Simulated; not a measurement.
Sn, element substitutions

Base system: Sn (space group I4_1/amd, No. 141).

Sn is taken in the tetragonal space group I4₁/amd, origin choice 1 (No. 141), Pearson symbol tI4. Cell: a = 5.947 Å, b = 5.947 Å, c = 3.212 Å, α = 90.00°, β = 90.00°, γ = 90.00°. Sn on 4a has 6 Sn at 3.080–3.212 Å. (Neighbours: up to the widest gap in distance over summed covalent radii, below 1.35, at either atom.)
(The calculation used a cell of 2 atoms; values per cell refer to that cell.)

Each row replaces one element on all its sites; cell and atoms are relaxed.

The values are results of an electronic-structure code, PBE, PAW, cutoff 420 eV, scalar-relativistic without spin-orbit coupling, not measurements.

```csv
variant,lattice parameter a,c/a ratio
base,5.947 Å,0.540
Sn → Mo,5.059 Å,0.522
Sn → Si,4.810 Å,0.552
Sn → Pb,6.288 Å,0.535
```

No phonon test of stability was made. As relaxed here, Mo and Pb are hypothetical phases, not in the database extracts checked. For Si in this form, whether it has been made was not checked. The final runs are not spin-polarised. This is not the structure that Si has at room temperature and ambient pressure.
